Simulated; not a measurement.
Consider AgBr in the rock salt structure (space group Fm-3m, No. 225; a = 5.8409 Å). Axes: x, y, z lie along the cube axes.

(Cell as relaxed with PBE.)

Levels (PAW): PBE (420 eV, no spin-orbit coupling); r2SCAN (500 eV, scalar-relativistic without spin-orbit coupling).

Each level relaxes its own structure.

| base | PBE | r2SCAN |
|---|---|---|
| volume per atom | 24.91 Å³ | 24.20 Å³ |
| lattice parameter a | 5.841 Å | 5.785 Å |
| band gap | 0.69 eV | 1.29 eV |

It is then changed as follows: the symmetric strain tensor [0.0038 -0.0072 -0.0083; -0.0072 0.0095 0.0005; -0.0083 0.0005 0.0214], atoms relaxed at fixed cell.

| quantity | PBE | r2SCAN |
|---|---|---|
| electron mass | 0.20 mₑ (at Γ) | 0.22 mₑ along x, 0.22 mₑ along y, 0.22 mₑ along z (at Γ) |
| valley order (the lowest conduction-band minima on the path, energy above the VBM, named in the base's zone) | Γ 0.66 eV; X along [100] 1.72 eV; X along [010] 1.72 eV; X along [001] 1.73 eV | Γ 1.24 eV; X along [100] 2.25 eV; X along [010] 2.25 eV; X along [001] 2.27 eV |
| pressure (mean of the normal stresses, compression positive) | -1.20 GPa | -1.41 GPa |
| shortest interatomic distance | 2.932 Å | 2.904 Å |

Both order the valleys alike; PBE's pressure lies 0.21 GPa above r2SCAN's; PBE's shortest interatomic distance lies 0.028 Å above r2SCAN's (1.0 %). Neither level is exact; r2SCAN is the comparison here, not a measurement.

Masses are band curvatures over ±0.01 Å⁻¹ around the edge. Whether these cells are dynamically stable was not tested.
